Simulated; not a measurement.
**RbBr: 7 layers**

The reference is RbBr in the rock salt structure (space group Fm-3m, No. 225; a = 7.018 Å). Axes: x, y, z lie along the cube axes.

Perturbation: a free-standing slab of 7 layers (14 atoms, 2 a layer) is cut normal to the z axis, with 15 Å of vacuum and the in-plane cell held at bulk.

Computed with PBE (PAW; 420 eV plane waves; spin-orbit coupling left out). k-mesh 7×7×1 (Γ-centred); smearing 0.05 eV (Fermi–Dirac), for the changed cell.

The layer's space group (with vacuum) comes out as P4/mmm (No. 123) and the shortest interatomic distance shrinks by 0.047 Å, from 3.509 Å to 3.462 Å. The band gap falls by 0.04 eV (4.19 eV → 4.15 eV) and the gap character amounts to direct at Γ. The excess energy per area of both faces (slab less bulk energy over the cell's area: twice a surface energy) is 0.18 J/m² and the thickness between the outermost nuclei comes out as 21.06 Å. The change of the spacing d12 from its bulk value of 3.509 Å is -0.8 %.

The excess energy carries the mismatch between the slab's and the bulk's meshes. Stability against distortions was not tested. Labels are those of the standard path for the cell's own space group.
